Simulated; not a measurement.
Step 4 of a relaxation of a melt-quenched model of amorphous Al₃₀O₄₈H₆. It is a model cell: composition and starting density were chosen by hand, and all elements were melted together.

```yaml
crystal:
  lattice:
    - [9.62456, -0.10122, -0.14350]
    - [-0.10122, 9.60601, 0.10787]
    - [-0.14350, 0.10787, 9.44762]
  atoms:
    - { symbol: Al, position: [0.20169, 0.79988, 0.37907] }
    - { symbol: Al, position: [0.38541, 0.06095, 0.90858] }
    - { symbol: Al, position: [0.93405, 0.59250, 0.38420] }
    - { symbol: Al, position: [0.67222, 0.54041, 0.55898] }
    - { symbol: Al, position: [0.16257, 0.17514, 0.43141] }
    - { symbol: Al, position: [0.47058, 0.37163, 0.78880] }
    - { symbol: Al, position: [0.13050, 0.17189, 0.79827] }
    - { symbol: Al, position: [0.58116, 0.07355, 0.66957] }
    - { symbol: Al, position: [0.73817, 0.53480, 0.86918] }
    - { symbol: Al, position: [0.81532, 0.36916, 0.15713] }
    - { symbol: Al, position: [0.32477, 0.35010, 0.08332] }
    - { symbol: Al, position: [0.52683, 0.58380, 0.04133] }
    - { symbol: Al, position: [0.80895, 0.17309, 0.43941] }
    - { symbol: Al, position: [0.23287, 0.79250, 0.94691] }
    - { symbol: Al, position: [0.21619, 0.02255, 0.17448] }
    - { symbol: Al, position: [0.88380, 0.09612, 0.99962] }
    - { symbol: Al, position: [0.15047, 0.49249, 0.25219] }
    - { symbol: Al, position: [0.02799, 0.40681, 0.93193] }
    - { symbol: Al, position: [0.43926, 0.80933, 0.53017] }
    - { symbol: Al, position: [0.01667, 0.38953, 0.56661] }
    - { symbol: Al, position: [0.13463, 0.92784, 0.67601] }
    - { symbol: Al, position: [0.79867, 0.89955, 0.27668] }
    - { symbol: Al, position: [0.57478, 0.80521, 0.80165] }
    - { symbol: Al, position: [0.26588, 0.62504, 0.65505] }
    - { symbol: Al, position: [0.60308, 0.12874, 0.16832] }
    - { symbol: Al, position: [0.79264, 0.82895, 0.56280] }
    - { symbol: Al, position: [0.98023, 0.66337, 0.72882] }
    - { symbol: Al, position: [0.46692, 0.61041, 0.34752] }
    - { symbol: Al, position: [0.47928, 0.83543, 0.16058] }
    - { symbol: Al, position: [0.35743, 0.40219, 0.48376] }
    - { symbol: O, position: [0.83881, 0.46253, 0.49647] }
    - { symbol: O, position: [0.13504, 0.87437, 0.08392] }
    - { symbol: O, position: [0.06326, 0.57171, 0.59284] }
    - { symbol: O, position: [0.97749, 0.22055, 0.48332] }
    - { symbol: O, position: [0.15892, 0.38476, 0.42717] }
    - { symbol: O, position: [0.69506, 0.19851, 0.58629] }
    - { symbol: O, position: [0.62525, 0.94711, 0.21453] }
    - { symbol: O, position: [0.43211, 0.73053, 0.70778] }
    - { symbol: O, position: [0.63682, 0.67493, 0.91463] }
    - { symbol: O, position: [0.46673, 0.99888, 0.53910] }
    - { symbol: O, position: [0.16820, 0.98504, 0.35156] }
    - { symbol: O, position: [0.09919, 0.66238, 0.31326] }
    - { symbol: O, position: [0.32860, 0.60369, 0.47654] }
    - { symbol: O, position: [0.46012, 0.24452, 0.18704] }
    - { symbol: O, position: [0.69893, 0.45653, 0.04260] }
    - { symbol: O, position: [0.25075, 0.94698, 0.83318] }
    - { symbol: O, position: [0.54023, 0.45392, 0.45145] }
    - { symbol: O, position: [0.43555, 0.43937, 0.95700] }
    - { symbol: O, position: [0.26324, 0.20574, 0.94081] }
    - { symbol: O, position: [0.67710, 0.91470, 0.68506] }
    - { symbol: O, position: [0.16073, 0.68097, 0.81474] }
    - { symbol: O, position: [0.16117, 0.20016, 0.20793] }
    - { symbol: O, position: [0.96974, 0.84213, 0.66402] }
    - { symbol: O, position: [0.74159, 0.22594, 0.26616] }
    - { symbol: O, position: [0.35253, 0.21739, 0.43324] }
    - { symbol: O, position: [0.59096, 0.71541, 0.48136] }
    - { symbol: O, position: [0.05469, 0.33790, 0.75957] }
    - { symbol: O, position: [0.57089, 0.66620, 0.20098] }
    - { symbol: O, position: [0.90248, 0.95849, 0.13177] }
    - { symbol: O, position: [0.99207, 0.06617, 0.86161] }
    - { symbol: O, position: [0.38503, 0.00515, 0.10254] }
    - { symbol: O, position: [0.69608, 0.12398, 0.00118] }
    - { symbol: O, position: [0.92127, 0.54713, 0.87468] }
    - { symbol: O, position: [0.78339, 0.66129, 0.66894] }
    - { symbol: O, position: [0.38898, 0.73069, 0.02233] }
    - { symbol: O, position: [0.15752, 0.44535, 0.06055] }
    - { symbol: O, position: [0.34366, 0.48289, 0.23628] }
    - { symbol: O, position: [0.84371, 0.74939, 0.38251] }
    - { symbol: O, position: [0.80313, 0.99000, 0.43977] }
    - { symbol: O, position: [0.37831, 0.80312, 0.32048] }
    - { symbol: O, position: [0.64151, 0.43625, 0.73549] }
    - { symbol: O, position: [0.23099, 0.81536, 0.56505] }
    - { symbol: O, position: [0.16858, 0.10572, 0.62708] }
    - { symbol: O, position: [0.94549, 0.47083, 0.24122] }
    - { symbol: O, position: [0.47990, 0.18406, 0.78022] }
    - { symbol: O, position: [0.92832, 0.27762, 0.03787] }
    - { symbol: O, position: [0.33707, 0.43493, 0.67400] }
    - { symbol: O, position: [0.53466, 0.95479, 0.89405] }
    - { symbol: H, position: [0.70677, 0.29004, 0.63608] }
    - { symbol: H, position: [0.63767, 0.04529, 0.94764] }
    - { symbol: H, position: [0.40886, 0.07681, 0.49043] }
    - { symbol: H, position: [0.02185, 0.89643, 0.10031] }
    - { symbol: H, position: [0.07825, 0.23676, 0.15498] }
    - { symbol: H, position: [0.42200, 0.23218, 0.29063] }
```

All values below come from PBE, scalar-relativistic without spin-orbit coupling (plane waves to 420 eV, PAW). Sampling: the zone centre alone; Fermi-Dirac width 0.02 eV; no spin polarisation.

Predict the force on each atom.


```json
[
 {"atom": "Al1", "Fx": "-0.18", "Fy": "0.09", "Fz": "-0.08"},
 {"atom": "Al2", "Fx": "-0.31", "Fy": "0.34", "Fz": "-0.16"},
 {"atom": "Al3", "Fx": "0.07", "Fy": "0.20", "Fz": "-0.06"},
 {"atom": "Al4", "Fx": "0.20", "Fy": "0.22", "Fz": "0.08"},
 {"atom": "Al5", "Fx": "0.05", "Fy": "-0.25", "Fz": "0.27"},
 {"atom": "Al6", "Fx": "-0.30", "Fy": "-0.30", "Fz": "-0.15"},
 {"atom": "Al7", "Fx": "-0.24", "Fy": "-0.11", "Fz": "0.13"},
 {"atom": "Al8", "Fx": "-0.16", "Fy": "-0.19", "Fz": "0.49"},
 {"atom": "Al9", "Fx": "0.20", "Fy": "-0.05", "Fz": "-0.04"},
 {"atom": "Al10", "Fx": "0.06", "Fy": "-0.07", "Fz": "0.00"},
 {"atom": "Al11", "Fx": "-0.18", "Fy": "-0.01", "Fz": "-0.12"},
 {"atom": "Al12", "Fx": "0.14", "Fy": "-0.10", "Fz": "-0.26"},
 {"atom": "Al13", "Fx": "-0.22", "Fy": "-0.22", "Fz": "0.23"},
 {"atom": "Al14", "Fx": "-0.02", "Fy": "-0.04", "Fz": "-0.31"},
 {"atom": "Al15", "Fx": "-0.08", "Fy": "0.03", "Fz": "-0.20"},
 {"atom": "Al16", "Fx": "-0.05", "Fy": "-0.13", "Fz": "-0.17"},
 {"atom": "Al17", "Fx": "-0.04", "Fy": "-0.02", "Fz": "-0.16"},
 {"atom": "Al18", "Fx": "-0.20", "Fy": "0.26", "Fz": "-0.06"},
 {"atom": "Al19", "Fx": "-0.14", "Fy": "0.03", "Fz": "-0.15"},
 {"atom": "Al20", "Fx": "-0.06", "Fy": "-0.17", "Fz": "0.01"},
 {"atom": "Al21", "Fx": "0.45", "Fy": "-0.06", "Fz": "-0.19"},
 {"atom": "Al22", "Fx": "-0.05", "Fy": "-0.03", "Fz": "-0.15"},
 {"atom": "Al23", "Fx": "-0.26", "Fy": "-0.06", "Fz": "0.13"},
 {"atom": "Al24", "Fx": "-0.18", "Fy": "-0.18", "Fz": "0.24"},
 {"atom": "Al25", "Fx": "0.16", "Fy": "0.15", "Fz": "0.01"},
 {"atom": "Al26", "Fx": "0.18", "Fy": "0.43", "Fz": "0.14"},
 {"atom": "Al27", "Fx": "-0.37", "Fy": "0.02", "Fz": "0.11"},
 {"atom": "Al28", "Fx": "0.52", "Fy": "-0.59", "Fz": "0.08"},
 {"atom": "Al29", "Fx": "-0.39", "Fy": "0.24", "Fz": "0.05"},
 {"atom": "Al30", "Fx": "-0.32", "Fy": "0.02", "Fz": "-0.31"},
 {"atom": "O31", "Fx": "-0.06", "Fy": "-0.06", "Fz": "-0.01"},
 {"atom": "O32", "Fx": "-0.27", "Fy": "0.12", "Fz": "0.23"},
 {"atom": "O33", "Fx": "0.18", "Fy": "0.14", "Fz": "-0.19"},
 {"atom": "O34", "Fx": "0.12", "Fy": "0.02", "Fz": "-0.23"},
 {"atom": "O35", "Fx": "0.16", "Fy": "0.12", "Fz": "0.15"},
 {"atom": "O36", "Fx": "0.46", "Fy": "0.90", "Fz": "0.37"},
 {"atom": "O37", "Fx": "0.10", "Fy": "0.06", "Fz": "0.11"},
 {"atom": "O38", "Fx": "0.13", "Fy": "0.00", "Fz": "0.00"},
 {"atom": "O39", "Fx": "0.07", "Fy": "0.26", "Fz": "0.09"},
 {"atom": "O40", "Fx": "-0.15", "Fy": "-0.13", "Fz": "-0.11"},
 {"atom": "O41", "Fx": "-0.11", "Fy": "-0.06", "Fz": "0.04"},
 {"atom": "O42", "Fx": "-0.04", "Fy": "-0.04", "Fz": "-0.17"},
 {"atom": "O43", "Fx": "0.07", "Fy": "0.13", "Fz": "-0.06"},
 {"atom": "O44", "Fx": "0.19", "Fy": "-0.11", "Fz": "-0.12"},
 {"atom": "O45", "Fx": "-0.10", "Fy": "-0.01", "Fz": "0.04"},
 {"atom": "O46", "Fx": "-0.02", "Fy": "-0.25", "Fz": "0.04"},
 {"atom": "O47", "Fx": "-0.02", "Fy": "0.06", "Fz": "-0.20"},
 {"atom": "O48", "Fx": "0.06", "Fy": "0.14", "Fz": "0.25"},
 {"atom": "O49", "Fx": "0.00", "Fy": "0.04", "Fz": "-0.08"},
 {"atom": "O50", "Fx": "0.32", "Fy": "-0.22", "Fz": "-0.02"},
 {"atom": "O51", "Fx": "-0.07", "Fy": "-0.06", "Fz": "-0.03"},
 {"atom": "O52", "Fx": "-0.06", "Fy": "0.19", "Fz": "-0.21"},
 {"atom": "O53", "Fx": "-0.07", "Fy": "0.12", "Fz": "-0.25"},
 {"atom": "O54", "Fx": "0.07", "Fy": "0.13", "Fz": "-0.13"},
 {"atom": "O55", "Fx": "-0.03", "Fy": "-0.14", "Fz": "0.00"},
 {"atom": "O56", "Fx": "0.18", "Fy": "-0.15", "Fz": "0.19"},
 {"atom": "O57", "Fx": "-0.02", "Fy": "-0.08", "Fz": "-0.13"},
 {"atom": "O58", "Fx": "0.04", "Fy": "0.07", "Fz": "0.13"},
 {"atom": "O59", "Fx": "-0.04", "Fy": "0.07", "Fz": "0.18"},
 {"atom": "O60", "Fx": "0.01", "Fy": "0.29", "Fz": "0.14"},
 {"atom": "O61", "Fx": "-0.16", "Fy": "-0.34", "Fz": "0.00"},
 {"atom": "O62", "Fx": "0.02", "Fy": "0.09", "Fz": "-0.02"},
 {"atom": "O63", "Fx": "0.12", "Fy": "0.01", "Fz": "0.17"},
 {"atom": "O64", "Fx": "0.26", "Fy": "-0.13", "Fz": "0.25"},
 {"atom": "O65", "Fx": "0.03", "Fy": "-0.07", "Fz": "0.19"},
 {"atom": "O66", "Fx": "0.13", "Fy": "-0.13", "Fz": "-0.01"},
 {"atom": "O67", "Fx": "-0.16", "Fy": "0.01", "Fz": "0.28"},
 {"atom": "O68", "Fx": "0.07", "Fy": "-0.13", "Fz": "0.05"},
 {"atom": "O69", "Fx": "-0.10", "Fy": "-0.05", "Fz": "-0.08"},
 {"atom": "O70", "Fx": "0.14", "Fy": "0.22", "Fz": "0.22"},
 {"atom": "O71", "Fx": "-0.05", "Fy": "0.06", "Fz": "-0.19"},
 {"atom": "O72", "Fx": "0.12", "Fy": "0.11", "Fz": "-0.08"},
 {"atom": "O73", "Fx": "-0.05", "Fy": "-0.03", "Fz": "-0.06"},
 {"atom": "O74", "Fx": "0.02", "Fy": "0.07", "Fz": "0.17"},
 {"atom": "O75", "Fx": "0.20", "Fy": "0.11", "Fz": "-0.17"},
 {"atom": "O76", "Fx": "0.03", "Fy": "0.07", "Fz": "0.07"},
 {"atom": "O77", "Fx": "-0.02", "Fy": "-0.04", "Fz": "0.33"},
 {"atom": "O78", "Fx": "0.13", "Fy": "-0.01", "Fz": "-0.19"},
 {"atom": "H79", "Fx": "-0.45", "Fy": "-0.70", "Fz": "-0.27"},
 {"atom": "H80", "Fx": "-0.07", "Fy": "-0.14", "Fz": "-0.08"},
 {"atom": "H81", "Fx": "-0.05", "Fy": "0.23", "Fz": "-0.01"},
 {"atom": "H82", "Fx": "0.35", "Fy": "-0.19", "Fz": "-0.10"},
 {"atom": "H83", "Fx": "0.17", "Fy": "-0.22", "Fz": "0.08"},
 {"atom": "H84", "Fx": "-0.06", "Fy": "0.16", "Fz": "0.03"}
]
```
(forces in eV/Å)
